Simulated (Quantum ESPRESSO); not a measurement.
Quantum ESPRESSO run on Sb₂O₃ (Pccn, 20 atoms in the cell): self-consistent single point

Method of the run: PBEsol, GBRV 1.5 ultrasoft (PBESOL) pseudopotentials (plane waves; Quantum ESPRESSO).

This input was run:

```fortran
&CONTROL
   calculation = 'scf'
   prefix = 'sb2o3'
   outdir = './work'
   pseudo_dir = './'
   tprnfor = .true.
   tstress = .true.
/
&SYSTEM
   ibrav = 0
   nat = 20
   ntyp = 2
   ecutwfc = 40
   ecutrho = 200
   occupations = 'smearing'
   smearing = 'fermi-dirac'
   degauss = 0.000734986
/
&ELECTRONS
   conv_thr = 1.0d-10
/
ATOMIC_SPECIES
Sb   121.7600  sb_pbesol_v1.4.uspp.F.UPF
O     15.9990  o_pbesol_v1.2.uspp.F.UPF
ATOMIC_POSITIONS {angstrom}
Sb    4.7130460006   10.7008199204    0.9513809413
Sb    0.2039059994    1.5621840796    4.4006720587
Sb    2.6623819994    7.6936860796    0.9513809413
Sb    2.2545700006    4.5693179204    4.4006720587
Sb    2.2545700006    1.5621840796    1.7246455587
Sb    2.6623819994   10.7008199204    3.6274074413
Sb    0.2039059994    4.5693179204    1.7246455587
Sb    4.7130460006    7.6936860796    3.6274074413
O     3.6877140000    9.1972530000    0.0820469725
O     1.2292380000    3.0657510000    5.2700060275
O     1.2292380000    3.0657510000    2.5939795275
O     3.6877140000    9.1972530000    2.7580734725
O     4.1836377787   11.5518723980    4.5625716620
O     0.7333142213    0.7111316020    0.7894813380
O     3.1917902213    6.8426336020    4.5625716620
O     1.7251617787    5.4203703980    0.7894813380
O     1.7251617787    0.7111316020    3.4655078380
O     3.1917902213   11.5518723980    1.8865451620
O     0.7333142213    5.4203703980    3.4655078380
O     4.1836377787    6.8426336020    1.8865451620
K_POINTS {automatic}
3 2 3  0 0 0
CELL_PARAMETERS {angstrom}
   4.9169520000     0.0000000000     0.0000000000
   0.0000000000    12.2630040000     0.0000000000
   0.0000000000     0.0000000000     5.3520530000
```

Output (repeated stretches shortened):

```
     Message from routine setup:
     using ibrav=0 with symmetry is DISCOURAGED, use correct ibrav instead
     G-vector sticks info
     --------------------
     sticks:   dense  smooth     PW     G-vecs:    dense   smooth      PW
     Sum        3417    2737    759               103929    74453   10899

     bravais-lattice index     =            0
     lattice parameter (alat)  =       9.2917  a.u.
     unit-cell volume          =    2177.7591 (a.u.)^3
     number of atoms/cell      =           20
     number of atomic types    =            2
     number of electrons       =       192.00
     number of Kohn-Sham states=          115
     kinetic-energy cutoff     =      40.0000  Ry
     charge density cutoff     =     200.0000  Ry
     scf convergence threshold =      1.0E-10
     mixing beta               =       0.7000
     number of iterations used =            8  plain     mixing
     Exchange-correlation= SLA  PW   PSX  PSC
                           (   1   4  10   8   0   0   0)

     crystal axes: (cart. coord. in units of alat)
               a(1) = (   1.000000   0.000000   0.000000 )
               a(2) = (   0.000000   2.494026   0.000000 )
               a(3) = (   0.000000   0.000000   1.088490 )

     reciprocal axes: (cart. coord. in units 2 pi/alat)
               b(1) = (  1.000000  0.000000  0.000000 )
               b(2) = (  0.000000  0.400958  0.000000 )
               b(3) = (  0.000000  0.000000  0.918704 )

     ./sb_pbesol_v1.4.uspp.F.UPF
     Pseudo is Ultrasoft + core correction, Zval = 15.0
     Using radial grid of  891 points,  6 beta functions with:
     Q(r) pseudized with  8 coefficients,  rinner =    1.350   1.350   1.350
                                                       1.350   1.350

     ./o_pbesol_v1.2.uspp.F.UPF
     Pseudo is Ultrasoft + core correction, Zval =  6.0
     Using radial grid of  737 points,  5 beta functions with:
   [... lines left out ...]
        18        O      tau(  18) = (   0.6491400   2.3493970   0.3836818  )
        19        O      tau(  19) = (   0.1491400   1.1023842   0.7048081  )
        20        O      tau(  20) = (   0.8508600   1.3916413   0.3836818  )

     number of k points=     8  Fermi-Dirac smearing, width (Ry)=  0.0007
                       cart. coord. in units 2pi/alat
        k(    1) = (   0.0000000   0.0000000   0.0000000), wk =   0.1111111
        k(    2) = (   0.0000000   0.0000000   0.3062346), wk =   0.2222222
        k(    3) = (   0.0000000  -0.2004791   0.0000000), wk =   0.1111111
        k(    4) = (   0.0000000  -0.2004791   0.3062346), wk =   0.2222222
        k(    5) = (   0.3333333   0.0000000   0.0000000), wk =   0.2222222
        k(    6) = (   0.3333333   0.0000000   0.3062346), wk =   0.4444444
        k(    7) = (   0.3333333  -0.2004791   0.0000000), wk =   0.2222222
        k(    8) = (   0.3333333  -0.2004791   0.3062346), wk =   0.4444444

     Dense  grid:   103929 G-vectors     FFT dimensions: (  48, 108,  48)

     Smooth grid:    74453 G-vectors     FFT dimensions: (  40,  96,  48)

     Initial potential from superposition of free atoms

     starting charge     183.9999, renormalised to     192.0000
     Self-consistent Calculation

     iteration #  1     ecut=    40.00 Ry     beta= 0.70
     Davidson diagonalization with overlap
     ethr =  1.00E-02,  avg # of iterations =  3.9

     total energy              =   -1861.18325903 Ry
     estimated scf accuracy    <       5.98170413 Ry

     iteration #  2     ecut=    40.00 Ry     beta= 0.70
     Davidson diagonalization with overlap
     ethr =  3.12E-03,  avg # of iterations =  2.0

     total energy              =   -1862.36754918 Ry
     estimated scf accuracy    <       5.21584145 Ry

     iteration #  3     ecut=    40.00 Ry     beta= 0.70
     Davidson diagonalization with overlap
     ethr =  2.72E-03,  avg # of iterations =  2.0

     total energy              =   -1863.62665496 Ry
     estimated scf accuracy    <       0.41524039 Ry

   [... 7 blocks of this kind left out ...]

     iteration # 11     ecut=    40.00 Ry     beta= 0.70
     Davidson diagonalization with overlap
     ethr =  4.47E-12,  avg # of iterations =  2.2

     total energy              =   -1863.69269896 Ry
     estimated scf accuracy    <          1.4E-10 Ry

     iteration # 12     ecut=    40.00 Ry     beta= 0.70
     Davidson diagonalization with overlap
     ethr =  1.00E-13,  avg # of iterations =  3.6
     End of self-consistent calculation

          k = 0.0000 0.0000 0.0000 (  9285 PWs)   bands (ev):

   -20.2839 -20.2797 -20.2704 -20.2663 -20.2606 -20.2462 -20.2444 -20.2438
   -20.2226 -20.2015 -20.1871 -20.1839 -20.1837 -20.1801 -20.1723 -20.1686
   -20.1436 -20.1415 -20.1268 -20.1252 -20.1021 -20.1012 -20.0931 -20.0891
   -20.0819 -20.0804 -20.0781 -20.0769 -20.0758 -20.0747 -20.0741 -20.0703
   -20.0368 -20.0322 -20.0314 -20.0259 -20.0013 -20.0004 -19.9998 -19.9997
   -11.5413 -11.0831 -10.9859 -10.0154  -9.6170  -9.5057  -9.4787  -9.3326
    -9.1316  -8.9497  -8.8900  -8.8431  -1.5643  -1.3233  -1.2984  -0.5724
    -0.5342   0.1879   1.0710   2.1878   2.3570   2.6209   2.8217   2.9020
     2.9486   3.1368   3.2566   3.4369   3.6034   3.9785   4.0254   4.0411
     4.3425   4.6288   5.0486   5.1102   5.5602   5.5752   5.5756   5.5926
     5.6826   5.8384   6.0880   6.1011   6.3281   6.4155   6.4912   6.5313
     6.8843   6.9868   7.0498   7.1373   7.2582   7.8621   8.2891   8.5444
    10.5667  10.7121  11.0651  11.5800  11.9673  12.4360  12.9255  13.1338
    13.3477  13.6894  13.9035  13.9377  14.3259  14.5684  14.5800  14.5803
    14.6571  14.8796  15.0440

          k = 0.0000 0.0000 0.3062 (  9310 PWs)   bands (ev):

   -20.2896 -20.2792 -20.2665 -20.2648 -20.2528 -20.2423 -20.2385 -20.2187
   -20.2123 -20.2093 -20.1879 -20.1844 -20.1820 -20.1786 -20.1775 -20.1739
   -20.1371 -20.1319 -20.1196 -20.1151 -20.1092 -20.1069 -20.0959 -20.0926
   -20.0897 -20.0870 -20.0857 -20.0835 -20.0817 -20.0790 -20.0783 -20.0727
   -20.0286 -20.0253 -20.0248 -20.0211 -20.0103 -20.0099 -20.0090 -20.0083
   -11.1971 -10.7664 -10.6723 -10.3231  -9.9993  -9.9089  -9.7706  -9.3279
    -9.2767  -8.9919  -8.8314  -8.6955  -1.4221  -0.8264  -0.7947  -0.5563
     0.1587   0.2736   0.3903   1.8997   2.1949   2.2320   2.6636   2.9975
     3.1965   3.4391   3.5964   3.7076   3.7979   4.1343   4.3354   4.3667
     4.3794   4.6990   5.0017   5.0474   5.1438   5.2751   5.3350   5.3390
     5.6083   5.6181   5.8340   6.0328   6.0902   6.2170   6.2170   6.4396
     6.4610   6.4978   6.9785   7.0678   7.4490   7.5373   7.6272   8.1967
   [... lines left out ...]
     the Fermi energy is     8.9321 ev
!    total energy              =   -1863.69269896 Ry
   [... lines left out ...]
     atom    8 type  1   force =     0.03508357    0.00510018    0.01510224
     atom    9 type  2   force =     0.00000000    0.00000000   -0.01491485
     atom   10 type  2   force =     0.00000000    0.00000000    0.01491485
     atom   11 type  2   force =     0.00000000    0.00000000    0.01491485
     atom   12 type  2   force =     0.00000000    0.00000000   -0.01491485
     atom   13 type  2   force =     0.01099471    0.01605068   -0.00671876
     atom   14 type  2   force =    -0.01099471   -0.01605068    0.00671876
     atom   15 type  2   force =    -0.01099471   -0.01605068   -0.00671876
     atom   16 type  2   force =     0.01099471    0.01605068    0.00671876
     atom   17 type  2   force =     0.01099471   -0.01605068    0.00671876
     atom   18 type  2   force =    -0.01099471    0.01605068   -0.00671876
     atom   19 type  2   force =    -0.01099471    0.01605068    0.00671876
     atom   20 type  2   force =     0.01099471   -0.01605068   -0.00671876

     Total force =     0.127116     Total SCF correction =     0.000016

          total   stress  (Ry/bohr**3)                   (kbar)     P=       53.68
   0.00031084   0.00000000   0.00000000           45.73        0.00        0.00
   0.00000000   0.00038234   0.00000000            0.00       56.24        0.00
   0.00000000   0.00000000   0.00040147            0.00        0.00       59.06

   JOB DONE.
```

The run converged in 12 iterations.

The starting cell comes from a database of computed structures (which also holds hypothetical and non-ambient phases and stackings), without a prior relaxation at this level. Its lattice was rescaled by a random factor within 2.5 % of one. With a pressure of about 5 GPa the cell is away from its equilibrium volume at this level.

Cost on one core of a shared machine: roughly 5 min.
